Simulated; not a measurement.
Start of a relaxation of Ga(P,As) alloy cell Ga2AsP (zinc blende start), prepared with a machine-learned potential:

```yaml
crystal:
  lattice:
    - [11.24293, 0.00048, 0.00001]
    - [0.00048, 11.24314, -0.00006]
    - [0.00001, -0.00006, 11.24636]
  atoms:
    - { symbol: Ga, position: [0.50055, 0.99947, 0.01370] }
    - { symbol: Ga, position: [0.75074, 0.24973, 0.01420] }
    - { symbol: Ga, position: [0.74587, 0.99349, 0.24308] }
    - { symbol: Ga, position: [0.00433, 0.99546, 0.00969] }
    - { symbol: Ga, position: [0.25053, 0.25154, 0.01356] }
    - { symbol: Ga, position: [0.49958, 0.50070, 0.01440] }
    - { symbol: Ga, position: [0.75354, 0.74377, 0.00873] }
    - { symbol: Ga, position: [0.25571, 0.00550, 0.24474] }
    - { symbol: Ga, position: [0.50036, 0.25068, 0.24918] }
    - { symbol: Ga, position: [0.74951, 0.49963, 0.24920] }
    - { symbol: Ga, position: [0.49989, 0.99896, 0.48466] }
    - { symbol: Ga, position: [0.74405, 0.25689, 0.49108] }
    - { symbol: Ga, position: [0.74996, 0.99956, 0.75142] }
    - { symbol: Ga, position: [0.99515, 0.50501, 0.00868] }
    - { symbol: Ga, position: [0.24550, 0.75451, 0.00969] }
    - { symbol: Ga, position: [0.00516, 0.25555, 0.24317] }
    - { symbol: Ga, position: [0.24932, 0.50150, 0.24757] }
    - { symbol: Ga, position: [0.49952, 0.74936, 0.24767] }
    - { symbol: Ga, position: [0.99928, 0.99917, 0.49668] }
    - { symbol: Ga, position: [0.24975, 0.25039, 0.48481] }
    - { symbol: Ga, position: [0.50013, 0.50093, 0.48573] }
    - { symbol: Ga, position: [0.74975, 0.74991, 0.48586] }
    - { symbol: Ga, position: [0.24334, 0.99260, 0.75785] }
    - { symbol: Ga, position: [0.49973, 0.25064, 0.75161] }
    - { symbol: Ga, position: [0.75674, 0.50740, 0.75680] }
    - { symbol: Ga, position: [0.99411, 0.74413, 0.24416] }
    - { symbol: Ga, position: [0.00075, 0.50041, 0.48572] }
    - { symbol: Ga, position: [0.25604, 0.74331, 0.49155] }
    - { symbol: Ga, position: [0.00006, 0.25026, 0.75126] }
    - { symbol: Ga, position: [0.24955, 0.50014, 0.75028] }
    - { symbol: Ga, position: [0.50038, 0.74953, 0.75018] }
    - { symbol: Ga, position: [0.00069, 0.75022, 0.76364] }
    - { symbol: P, position: [0.62411, 0.12560, 0.13000] }
    - { symbol: P, position: [0.87524, 0.37737, 0.12875] }
    - { symbol: As, position: [0.87395, 0.12591, 0.36859] }
    - { symbol: P, position: [0.12592, 0.12456, 0.12725] }
    - { symbol: P, position: [0.37511, 0.37571, 0.13122] }
    - { symbol: P, position: [0.62595, 0.62490, 0.12982] }
    - { symbol: P, position: [0.87466, 0.87286, 0.12599] }
    - { symbol: P, position: [0.37660, 0.12660, 0.36823] }
    - { symbol: P, position: [0.62354, 0.37681, 0.36772] }
    - { symbol: P, position: [0.87350, 0.62344, 0.36842] }
    - { symbol: As, position: [0.62379, 0.12471, 0.62093] }
    - { symbol: As, position: [0.87495, 0.37745, 0.62195] }
    - { symbol: As, position: [0.87605, 0.12389, 0.88080] }
    - { symbol: P, position: [0.12463, 0.62522, 0.12727] }
    - { symbol: P, position: [0.37512, 0.87402, 0.12862] }
    - { symbol: P, position: [0.12629, 0.37698, 0.36773] }
    - { symbol: P, position: [0.37623, 0.62377, 0.36723] }
    - { symbol: P, position: [0.62388, 0.87283, 0.36763] }
    - { symbol: As, position: [0.12703, 0.12496, 0.62293] }
    - { symbol: As, position: [0.37492, 0.37520, 0.61984] }
    - { symbol: As, position: [0.62628, 0.62389, 0.62108] }
    - { symbol: As, position: [0.87517, 0.87122, 0.62420] }
    - { symbol: As, position: [0.37374, 0.12383, 0.88073] }
    - { symbol: As, position: [0.62641, 0.37665, 0.88073] }
    - { symbol: P, position: [0.87662, 0.62671, 0.88262] }
    - { symbol: As, position: [0.12611, 0.87340, 0.36820] }
    - { symbol: As, position: [0.12282, 0.62626, 0.62331] }
    - { symbol: As, position: [0.37480, 0.87580, 0.62204] }
    - { symbol: As, position: [0.12399, 0.37660, 0.88056] }
    - { symbol: As, position: [0.37392, 0.62611, 0.88073] }
    - { symbol: As, position: [0.62578, 0.87325, 0.88059] }
    - { symbol: P, position: [0.12332, 0.87314, 0.88376] }
```

The numbers are results of PBE (plane waves to 420 eV, PAW), not measurements. Scalar-relativistic, without spin–orbit coupling. Its k-point mesh 2×2×2 shifted by 0.5, 0.5, 0.5, Fermi–Dirac width 0.01 eV.

Held fixed: nothing of the cell; free forces relaxed under 0.03 eV/Å.

**Question.** What does it relax into, and how much energy is released?

**Answer.** The energy falls by 0.295 eV, and the end has space group P1.

```yaml
crystal:
  lattice:
    - [11.24457, -0.00009, -0.00004]
    - [-0.00009, 11.24425, -0.00006]
    - [-0.00004, -0.00006, 11.24914]
  atoms:
    - { symbol: Ga, position: [0.50033, 0.99957, 0.00818] }
    - { symbol: Ga, position: [0.75050, 0.24963, 0.00909] }
    - { symbol: Ga, position: [0.74704, 0.99606, 0.24577] }
    - { symbol: Ga, position: [0.00320, 0.99664, 0.00569] }
    - { symbol: Ga, position: [0.25015, 0.25091, 0.00814] }
    - { symbol: Ga, position: [0.49968, 0.50044, 0.00912] }
    - { symbol: Ga, position: [0.75285, 0.74620, 0.00483] }
    - { symbol: Ga, position: [0.25349, 0.00345, 0.24654] }
    - { symbol: Ga, position: [0.50040, 0.25051, 0.24986] }
    - { symbol: Ga, position: [0.74951, 0.49965, 0.24967] }
    - { symbol: Ga, position: [0.49945, 0.99998, 0.49105] }
    - { symbol: Ga, position: [0.74594, 0.25467, 0.49454] }
    - { symbol: Ga, position: [0.74965, 0.99981, 0.75064] }
    - { symbol: Ga, position: [0.99672, 0.50338, 0.00485] }
    - { symbol: Ga, position: [0.24658, 0.75326, 0.00584] }
    - { symbol: Ga, position: [0.00339, 0.25353, 0.24572] }
    - { symbol: Ga, position: [0.25001, 0.50085, 0.24887] }
    - { symbol: Ga, position: [0.49966, 0.74950, 0.24884] }
    - { symbol: Ga, position: [0.99999, 0.99942, 0.49849] }
    - { symbol: Ga, position: [0.25027, 0.24974, 0.49103] }
    - { symbol: Ga, position: [0.50051, 0.50004, 0.49100] }
    - { symbol: Ga, position: [0.75024, 0.74971, 0.49135] }
    - { symbol: Ga, position: [0.24635, 0.99585, 0.75449] }
    - { symbol: Ga, position: [0.49949, 0.24999, 0.75033] }
    - { symbol: Ga, position: [0.75416, 0.50463, 0.75414] }
    - { symbol: Ga, position: [0.99653, 0.74646, 0.24644] }
    - { symbol: Ga, position: [0.00001, 0.50053, 0.49136] }
    - { symbol: Ga, position: [0.25357, 0.74590, 0.49474] }
    - { symbol: Ga, position: [0.00001, 0.25048, 0.75061] }
    - { symbol: Ga, position: [0.24979, 0.49968, 0.75039] }
    - { symbol: Ga, position: [0.50047, 0.75001, 0.75037] }
    - { symbol: Ga, position: [0.00004, 0.74956, 0.75806] }
    - { symbol: P, position: [0.62416, 0.12493, 0.12831] }
    - { symbol: P, position: [0.87504, 0.37698, 0.12731] }
    - { symbol: As, position: [0.87405, 0.12600, 0.37052] }
    - { symbol: P, position: [0.12600, 0.12509, 0.12643] }
    - { symbol: P, position: [0.37506, 0.37519, 0.12914] }
    - { symbol: P, position: [0.62592, 0.62493, 0.12814] }
    - { symbol: P, position: [0.87493, 0.87289, 0.12550] }
    - { symbol: P, position: [0.37605, 0.12606, 0.37032] }
    - { symbol: P, position: [0.62400, 0.37620, 0.37020] }
    - { symbol: P, position: [0.87393, 0.62395, 0.37039] }
    - { symbol: As, position: [0.62402, 0.12489, 0.62156] }
    - { symbol: As, position: [0.87496, 0.37721, 0.62272] }
    - { symbol: As, position: [0.87593, 0.12405, 0.87963] }
    - { symbol: P, position: [0.12397, 0.62505, 0.12638] }
    - { symbol: P, position: [0.37495, 0.87495, 0.12733] }
    - { symbol: P, position: [0.12601, 0.37621, 0.37032] }
    - { symbol: P, position: [0.37603, 0.62400, 0.37017] }
    - { symbol: P, position: [0.62399, 0.87378, 0.37033] }
    - { symbol: As, position: [0.12640, 0.12509, 0.62376] }
    - { symbol: As, position: [0.37505, 0.37521, 0.62059] }
    - { symbol: As, position: [0.62601, 0.62478, 0.62173] }
    - { symbol: As, position: [0.87498, 0.87244, 0.62483] }
    - { symbol: As, position: [0.37407, 0.12404, 0.87933] }
    - { symbol: As, position: [0.62601, 0.37610, 0.87937] }
    - { symbol: P, position: [0.87602, 0.62600, 0.87990] }
    - { symbol: As, position: [0.12595, 0.87384, 0.37042] }
    - { symbol: As, position: [0.12372, 0.62523, 0.62374] }
    - { symbol: As, position: [0.37486, 0.87513, 0.62270] }
    - { symbol: As, position: [0.12406, 0.37610, 0.87957] }
    - { symbol: As, position: [0.37403, 0.62594, 0.87961] }
    - { symbol: As, position: [0.62590, 0.87390, 0.87958] }
    - { symbol: P, position: [0.12395, 0.87385, 0.88015] }
```
